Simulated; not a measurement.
The parent structure is PtS2 in the CdI2 type structure (space group P-3m1, No. 164; relaxed with 0.1 eV smearing). At this level the layers collapse onto each other: c comes out far shorter than in real PtS2, a layered semiconductor, and the cell has no gap.

```
CELL_PARAMETERS angstrom
      3.55953     0.00000     0.00000
     -1.77976     3.08264     0.00000
      0.00000     0.00000     4.38247
ATOMIC_POSITIONS crystal
  Pt 0.00000 0.00000 0.00000
  S  0.33333 0.66667 0.27136
  S  0.66667 0.33333 0.72864
```

Cartesian axes are those of the cell as printed.

Computed with plane-wave PAW DFT at the PBEsol-D3(BJ) level (unnamed code 420 eV), no SOC.

Now apply this change: the cell is scaled by 0.9750 in all directions, atoms relaxed at fixed cell.

### Question
Predict the stress tensor and what it implies for the stiffness.

### Answer
Stress of the strained cell less that of the base (GPa, compression positive):
```
   11.3     0.0     0.0
    0.0    11.3     0.0
    0.0     0.0     6.2
```

Then B = −ΔP/(ΔV/V₀) with ΔV/V₀ = -0.0731 gives secant stiffness values (nonlinear terms included at this strain): B (at held cell shape, above the free-shape value) ≈ 131 GPa. This is the stiffness of the collapsed, metallic cell; real PtS2, with its weakly bound layers, is much softer along c.

As a check, the harmonic strain energy −½ V₀ Δσ:ε is 36 meV/atom; the computed energy rise is 33 meV/atom.

Whether these cells are dynamically stable was not tested. The final runs are not spin-polarised.
